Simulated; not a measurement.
```xyz
14
Lattice="4.3690 0.0000 0.0000 -2.1845 3.7837 0.0000 0.0000 0.0000 25.0609" Properties=species:S:1:pos:R:3 pbc="T T T"
In     0.0000     0.0000     0.0078
As     0.0000     0.0000     2.6948
In     0.0000     5.0449     3.5890
As     0.0000     5.0449     6.2665
In     0.0000     2.5225     7.1617
As     0.0000     2.5225     9.8404
In     0.0000     0.0000    10.7355
As     0.0000     0.0000    13.4133
In     0.0000     5.0449    14.3131
As     0.0000     5.0449    17.0006
In     0.0000     0.0000    17.8994
As     0.0000     0.0000    20.5851
In     0.0000     5.0449    21.4839
As     0.0000     5.0449    24.1695
```

The numbers are results of PBE (plane waves to 420 eV, PAW), not measurements. Scalar-relativistic, without spin–orbit coupling; PBE gaps are too small against experiment. Its k-point mesh 12×12×2, Fermi–Dirac width 0.01 eV.

Which polytype is this, and how does it compare with the cubic form?

InAs 7H (hccchhh), stacking ACBACAC, hexagonality 57 %, space group P3m1 (a stacking that need not occur in nature); +5.0 meV/atom against 3C, layer spacing over a = 0.8194 (ideal 0.8165).
